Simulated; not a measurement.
Consider AlV$_{4}$C$_{3}$ (space group P6_3/mmc, No. 194; a = 2.8907 Å, c = 22.5737 Å; a cell from a computed database, its experimental status unchecked). Axes: x lies along a and z along c of the hexagonal cell.

Computed with PBEsol (plane waves to 420 eV, PAW, no spin-orbit coupling).

Before the change:

The volume per atom comes out as 10.21 Å³ and the pressure is 0.0 GPa. The band gap is zero.

Perturbation: compressive biaxial strain of 3.46 % in the plane normal to [001], as in epitaxy on a mismatched substrate; the out-of-plane cell vector and the atoms relax.

### Question
What happens to the volume per atom?

### Answer
The volume per atom falls by 0.50 Å³ (10.21 Å³ → 9.71 Å³).

### Question
What does the calculation give for the pressure after the change?

### Answer
The pressure (mean of the normal stresses, compression positive) goes from zero to 14.0 GPa.

### Question
How does this affect the band gap?

### Answer
The band gap remains zero.

Without a gap, meshes like the base's 15×15×2 leave anisotropic stresses uncertain by several tenths of a GPa, and small strain energies with them. Whether these cells are dynamically stable was not tested. Starting moments died away, wholly or in part, for the base; another magnetic solution may exist. All final runs are without spin polarisation.

The program is an electronic-structure code.
